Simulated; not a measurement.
## SnO2: response to strain

The reference is SnO2 in the rutile structure (space group P4_2/mnm, No. 136; a = 4.7224 Å, c = 3.1903 Å). Axes: x, y, z lie along a, b, c of the conventional cell.

Strains are applied to the cell and any free atomic positions relax.

The values are results of plane-wave PAW DFT at the LDA level (unnamed code 420 eV), no spin-orbit coupling, not measurements.

Candidates:
(a) uniaxial strain ε_zz = +1.80 %
(b) uniaxial strain ε_zz = +0.60 %
(c) uniaxial strain ε_zz = +2.40 %

Notes on the quantities. energy relative to the base: free energy F.

Task: Order them by energy relative to the base, lowest first.

Result: (b) uniaxial strain ε_zz = +0.60 % (+0.6 meV/atom), (a) uniaxial strain ε_zz = +1.80 % (+4.9 meV/atom), (c) uniaxial strain ε_zz = +2.40 % (+8.7 meV/atom)

Stability against distortions was not tested.
